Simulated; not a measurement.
```
CELL_PARAMETERS angstrom
      3.99641     0.00000     0.00000
     -1.99820     3.46099     0.00000
      0.00000     0.00000    22.98166
ATOMIC_POSITIONS crystal
  Be 0.00000 0.00000 0.00058
  Te 0.00000 0.00000 0.10774
  Be 0.66667 0.33333 0.14366
  Te 0.66667 0.33333 0.25020
  Be 0.33333 0.66667 0.28592
  Te 0.33333 0.66667 0.39257
  Be 0.00000 0.00000 0.42829
  Te 0.00000 0.00000 0.53492
  Be 0.66667 0.33333 0.57079
  Te 0.66667 0.33333 0.67805
  Be 0.00000 0.00000 0.71414
  Te 0.00000 0.00000 0.82127
  Be 0.66667 0.33333 0.85736
  Te 0.66667 0.33333 0.96451
```

All values below come from PBE (plane waves to 420 eV, PAW). Spin–orbit coupling is left out; with elements this heavy it can move edges by tenths of an eV. Its k-point mesh 9×9×2, Fermi–Dirac width 0.01 eV.

Question: Which polytype is this, and how does it compare with the cubic form?

Answer: BeTe 7H (hccchhh), stacking ACBACAC, hexagonality 57 %, space group P3m1 (a stacking that need not occur in nature); +2.8 meV/atom against 3C, layer spacing over a = 0.8215 (ideal 0.8165).
